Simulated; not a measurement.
Substrate model: wurtzite AlN(10-10), 3x2 cell, 3 double layers, lowest double layer fixed; cell 9.3 x 10.0 Å; about 6 Å thick over the host's atoms, 24 atoms held. Level of theory: PBE-D3(BJ) (plane waves to 420 eV, PAW). k mesh 1 x 1 x 1. The slab states were run without spin polarisation. A thicker slab, a larger cell or a denser mesh can move such energies by a tenth of an eV or more. All energies are electronic energies at 0 K, without vibrations. Each state was relaxed from one prepared geometry.

One CH3OH a cell is brought to wurtzite AlN(10-10). Relaxed result near the molecule:

```csv
atom,x (Å),y (Å),z (Å)
N(0),0.018,1.851,7.231
Al(2),1.518,2.484,6.406
N(3),1.579,4.357,6.349
Al(13),0.030,5.072,7.037
N(24),3.114,1.786,7.245
Al(25),3.114,-0.044,6.994
Al(26),4.715,2.472,6.417
N(27),4.642,4.349,6.394
N(36),3.112,6.891,7.199
Al(37),3.107,5.065,7.294
C(b0),1.834,4.538,9.633
O(b1),2.970,4.250,8.871
H(b2),1.746,5.607,9.892
H(b3),3.104,2.228,8.179
H(b4),0.876,4.258,9.096
H(b5),1.814,3.940,10.558
```

Problem. What is the energy change on arrival against the free CH3OH and the slab before, and how much of it is dispersion?

Solution. -2.65 eV (negative: bound); the D3 term gives -0.35 eV of it. Bonds to the surface: N(24)-H(b3) 1.03 Å, Al(37)-O(b1) 1.78 Å. A bond of the molecule or of the site has already stretched, broken or formed on arrival.
